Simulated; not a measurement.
## Response to strain in Sr

The parent structure is Sr in the fcc (Cu type) structure (space group Fm-3m, No. 225).

```
CELL_PARAMETERS angstrom
      0.00000     2.96126     2.96126
      2.96126     0.00000     2.96126
      2.96126     2.96126     0.00000
ATOMIC_POSITIONS crystal
  Sr 0.00000 0.00000 0.00000
```

Cartesian axes are those of the cell as printed.

Strains are applied to the cell and any free atomic positions relax; under biaxial strain the out-of-plane vector relaxes too.

Method: PBEsol (PAW; 420 eV plane waves; without spin-orbit coupling).

Notes on the quantities. energy relative to the base: free energy F; pressure: mean of the normal stresses, compression positive.

```csv
case,energy relative to the base,volume per atom,pressure
base,0 meV/atom,51.93 Å³,0.0 GPa
"biaxial strain −2.00 %, plane normal [001], relaxed out of plane",+1.8 meV/atom,(withheld),0.2 GPa
"biaxial strain −1.50 %, plane normal [001], relaxed out of plane",(withheld),51.34 Å³,0.1 GPa
"biaxial strain −0.50 %, plane normal [001], relaxed out of plane",+0.1 meV/atom,51.76 Å³,0.0 GPa
"biaxial strain +0.50 %, plane normal [001], relaxed out of plane",+0.1 meV/atom,52.09 Å³,0.0 GPa
"biaxial strain +1.00 %, plane normal [001], relaxed out of plane",+0.4 meV/atom,52.22 Å³,-0.1 GPa
"biaxial strain +1.50 %, plane normal [001], relaxed out of plane",+0.8 meV/atom,52.33 Å³,-0.1 GPa
"biaxial strain +2.00 %, plane normal [001], relaxed out of plane",+1.3 meV/atom,52.40 Å³,-0.1 GPa
"biaxial strain +2.50 %, plane normal [001], relaxed out of plane",+1.9 meV/atom,52.45 Å³,-0.1 GPa
"biaxial strain +3.00 %, plane normal [001], relaxed out of plane",+2.5 meV/atom,52.46 Å³,-0.1 GPa
```

Q: Fill in the withheld entries from the trend.

A: 
- biaxial strain −2.00 %, plane normal [001], relaxed out of plane, volume per atom: 51.12 Å³
- biaxial strain −1.50 %, plane normal [001], relaxed out of plane, energy relative to the base: +1.0 meV/atom

Stability against distortions was not tested.
